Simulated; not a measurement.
Start from Li in the bcc (W type) structure (space group Im-3m, No. 229; a = 3.4763 Å; relaxed with 0.1 eV smearing). Axes: x, y, z lie along the cube axes.

Level of theory: plane-wave PAW DFT at the r2SCAN level (unnamed code 500 eV), no SOC, earlier PAW set.

Perturbation: the cell is compressed by 0.74 % along y with no lateral relaxation; the atoms relax in the strained cell.

Question: Predict the new stress.

Answer: The stress (xx, yy, zz, yz, xz, xy; compression positive) comes out as (0.1, 0.1, 0.1, 0.0, 0.0, 0.0) GPa.

Question: How does this affect the energy relative to the base?

Answer: The energy hardly moves.

Stability against distortions was not tested.
